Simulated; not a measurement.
Consider the following.

```
CELL_PARAMETERS angstrom
      4.98355     0.00000     0.00000
     -2.49178     4.31588     0.00000
      0.00000     0.00000     8.06506
ATOMIC_POSITIONS crystal
  Rb 0.33333 0.66667 0.25000
  Rb 0.66667 0.33333 0.75000
```

Computed with PBEsol, DFPT electron-phonon coupling, linearised Boltzmann equation (plane waves, PAW, scalar-relativistic). Cell: relaxed with this functional, without spin-orbit coupling.

### Question
Predict the intrinsic resistivity at 200 K.

### Answer
8.3 (x), 8.3 (y), 7.8 (z) μΩ·cm.

### Question
How long is the mean free path there?

### Answer
31 (x), 31 (y), 32 (z) nm, weighted by the current that each state carries. Wires not much wider than this gain resistivity from their walls.

A metal at this level (no band gap). Only scattering by harmonic phonons is included (no impurities, grain boundaries, electron-electron scattering or thermal expansion). Spin-orbit coupling is left out. Phonons are Fourier-interpolated between the q points, which in tests on eleven metals of one or two atoms moved the resistivity by up to 6 %. The run warned that the eigensolver left some states short of its tolerance. Halving the electron mesh (20x20x12) moves the resistivity by up to 11 % at 200 K, the mean free path by up to 2 %. Smearing 0.20 eV; phonons on a 3x3x2 q mesh, which this run doesn't test.

Rb (P6_3/mmc) is not the form stable at room temperature and pressure; it is a metastable, high-pressure, high- or low-temperature or hypothetical form.
